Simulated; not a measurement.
For Rh$_{3}$Tl$_{2}$S$_{2}$ (R-3m), PBEsol, DFPT electron-phonon coupling, linearised Boltzmann equation gives a transport coupling λ_tr = 0.778 and a Drude plasma energy ħω_p = 2.84 eV along y (a = (2.82, 1.63, 4.64) Å; b = (-2.82, 1.63, 4.64) Å; c = (0.00, -3.26, 4.64) Å).

### Question
Estimate the resistivity at 300 K from the high-temperature formula ρ = 2π λ_tr k_B T / (ħ ε₀ ω_p²), and say how the full Boltzmann solution compares.

### Answer
The scattering rate is 1/τ = 2π λ_tr k_B T/ħ = 1.92e14 s⁻¹ and ω_p = 4.31e15 s⁻¹, so ρ ≈ 116 μΩ·cm. The Boltzmann solution gives 101 μΩ·cm, 0.86 times the estimate; the formula treats the phonons as classical and shifts the whole Fermi surface rigidly, while the full solution keeps the phonon energies and lets the distribution adjust, which can lower the resistivity.

A metal at this level (no band gap). Only scattering by harmonic phonons is included (no impurities, grain boundaries, electron-electron scattering or thermal expansion). Spin-orbit coupling is left out, which matters with elements this heavy. Values near or above 100 μΩ·cm, or paths under about 2 nm, lie near resistivity saturation, where the Boltzmann equation overshoots. The self-energy correction of the phonons between q points moved λ by about 3 %. Halving the electron mesh (20x20x20) moves the resistivity by up to 5 % at 300 K, the coupling by up to 2 %. Smearing 0.20 eV; phonons on a 3x3x3 q mesh, which this run doesn't test.

Computed structure with no diffraction record at hand here (it may be known, metastable or hypothetical): Rh3Tl2S2 (R-3m).
